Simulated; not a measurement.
Relaxed 72-atom cells of Zn(O,S) in the wurtzite type, of low symmetry and near-random order, with the end members in the same type and cell. The wurtzite type need not be the stable form of ZnS, so that mixing against the stable forms can cost more. Here −b is the interaction parameter Ω of a regular solution. Left out are ordered and sheared cells and those that changed their type; one cell stands for each fraction.

All values below come from PBE (plane waves to 420 eV, PAW). Spin–orbit coupling is left out; PBE gaps are too small against experiment.

```tsv
cell	fraction of S	mixing enthalpy (meV a mixed site)
ZnO	0	0
Zn12O11S	0.08330	55
Zn18O13S5	0.2778	143
Zn36O17S19	0.5278	withheld
Zn36O7S29	0.8056	110
ZnS	1	0
```

Task: Fit y = y0 + (y1 − y0) x − b x (1 − x), with y0 and y1 the end rows to the rows shown by least squares, with x the second column and y the third, and predict the withheld row.

Result: The fit gives b = -710, with a root-mean-square miss of 0.7 on the rows shown. At x = 0.5278 it predicts 177; the run gives 179, a miss of -2.
